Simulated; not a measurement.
A run: PbTiO3 with a change (x(Si) = 0.5, 10 atoms, Fm-3m); DFT with r2SCAN, PAW potentials and a 500 eV plane-wave cutoff, no SOC, earlier PAW set.

Input:

Input:
```yaml
crystal:
  lattice:
    - [0, 3.8923160434, 3.8923160434]
    - [3.8923160434, 0, 3.8923160434]
    - [3.8923160434, 3.8923160434, 0]
  atoms:
    - { symbol: Pb, position: [0, 0, 0] }
    - { symbol: Si, position: [0.5, 0.5, 0.5] }
    - { symbol: Ti, position: [0.25, 0.25, 0.25] }
    - { symbol: Ti, position: [0.75, 0.75, 0.75] }
    - { symbol: O, position: [0.5, 0, 0] }
    - { symbol: O, position: [0, 0.5, 0.5] }
    - { symbol: O, position: [0, 0, 0.5] }
    - { symbol: O, position: [0.5, 0.5, 0] }
    - { symbol: O, position: [0, 0.5, 0] }
    - { symbol: O, position: [0.5, 0, 0.5] }
basis: { ecutwfc: 500, ecutrho_ratio: 4, xc_grid: 4, fft_grid_basis: typed }
kpoints: { mp_grid: { grid: [7, 7, 7] } }
hamiltonian:
  xc: r2scan
  dispersion: none
  pseudopotentials: { paw: { folder: ./paw }, kind: paw }
scf: { occupations: { method: fermi_dirac, width: 0.05 }, convergence: { dr2_threshold: 0.000000001 } }
output: { forces: true, stress: true }
checkpoint: { write: state.ck, write_every: 1000 }
```

Output (explanatory and most iteration lines left out):

```
Pseudopotential: Pb, paw, valence charge 14
Pseudopotential: Si, paw, valence charge 4
Pseudopotential: Ti, paw, valence charge 12
Pseudopotential: O, paw, valence charge 6
Crystal: 10 atoms, lattice volume = 117.938 Å³
Basis set: ecut = 500 eV, 2975 PW (Γ), exchange–correlation on 180×180×180 points (64 copies of the dense FFT grid, shifted against one another)
Bands: 49, of which v1, the nominal top of the filled ones, is band 39 counted from 1 (38 counted from 0)
Symmetry: 48 space group operations
Space group: Fm-3m (ITA 225), of the structure as read, at distance tolerance 4.9e-5 Å
k-points: 20 of 343
Functional: x = r2scan, c = r2scan; τ floored in thin density (d = 2e-4 eV/Å³)
SCF iter   1: F=—  HF=-20990.038823 eV  |F-HF|=—  |Δ(HF+E_count)|=         —  Δρ=6.80e-2  dr2=8.28e0  dr2_τ=8.34e-1  ethr=3.10e-3  ⟨swp⟩=5.8  Hψ=3551  notcnv=0  defer=1
SCF iter   2: F=—  HF=-20988.868689 eV  |F-HF|=—  |Δ(HF+E_count)|=    1.17e0  Δρ=3.64e-2  dr2=2.21e0  dr2_τ=1.37e-1  ethr=3.10e-3  ⟨swp⟩=2.5  Hψ=1919  notcnv=0  defer=55
SCF 1 converged in 10 iterations: F = -20988.516941 eV  dr2 = 6.88e-10
SCF converged after 10 iterations
Free energy (F): -20988.516941 eV
Internal energy: -20988.516941 eV  (E = F + TS)
E sigma→0 (E₀):  -20988.516941 eV
Fermi energy:    10.323763 eV
--- Forces (eV/Å), atoms counted from 1 ---
  atom   1  Pb    -0.00000000     0.00000000    -0.00000000
  atom   2  Si    -0.00000000     0.00000000    -0.00000000
  atom   3  Ti     0.00000000     0.00000000     0.00000000
  atom   4  Ti     0.00000000     0.00000000     0.00000000
  atom   5  O      0.00000000     0.00000000    -0.00000000
  atom   6  O      0.00000000     0.00000000     0.00000000
  atom   7  O      0.00000000    -0.00000000     0.00000000
  atom   8  O      0.00000000    -0.00000000    -0.00000000
  atom   9  O      0.00000000    -0.00000000    -0.00000000
  atom  10  O      0.00000000    -0.00000000     0.00000000
--- Stress (GPa, compression-positive) ---
        0.013171       0.000000       0.000000
        0.000000       0.013171      -0.000000
        0.000000      -0.000000       0.013171
  P = ⅓ Tr σ = 0.0132 GPa (0.132 kbar)
```

These are small ordered cells, not random alloys; other orderings at the same x differ. Spin-orbit coupling, missing from the scalar runs, can matter with Pb. Stability against distortions was not tested. All final runs are without spin polarisation. The cell was made from PbTiO3 by this change: x(Si) = 0.5, 10 atoms, Fm-3m. Many cubic perovskites are stable only at high temperature; tilts and polar distortions were not tested.
